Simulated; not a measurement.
The reference is ZnCu$_{2}$SnS$_{4}$ (space group I-4, No. 82; a = 5.468 Å, c = 10.935 Å). Axes: x, y, z lie along a, b, c of the conventional cell.

Computed with plane-wave PAW DFT at the PBE level (unnamed code 420 eV), no SOC.

Strains are applied to the cell and any free atomic positions relax.

One change was made to it. Results:

```json
[
 {"quantity": "energy relative to the base (free energy F)", "base": "0 meV/atom", "after": "+2.9 meV/atom"},
 {"quantity": "pressure (mean of the normal stresses, compression positive)", "base": "0.0 GPa", "after": "-1.4 GPa"},
 {"quantity": "shortest interatomic distance", "base": "2.317 Å", "after": "2.335 Å"}
]
```

Which of these changes matches the shifts?
A) uniaxial strain ε_xx = +1.50 %
B) uniaxial strain ε_xx = +2.25 %
C) uniaxial strain ε_xx = +0.75 %
D) uniaxial strain ε_xx = +3.00 %

B, uniaxial strain ε_xx = +2.25 %. For comparison, the energy relative to the base in the other runs: uniaxial strain ε_xx = +0.75 % gives +0.3 meV/atom; uniaxial strain ε_xx = +1.50 % gives +1.3 meV/atom; uniaxial strain ε_xx = +3.00 % gives +5.1 meV/atom.

Whether these cells are dynamically stable was not tested. All final runs are without spin polarisation.
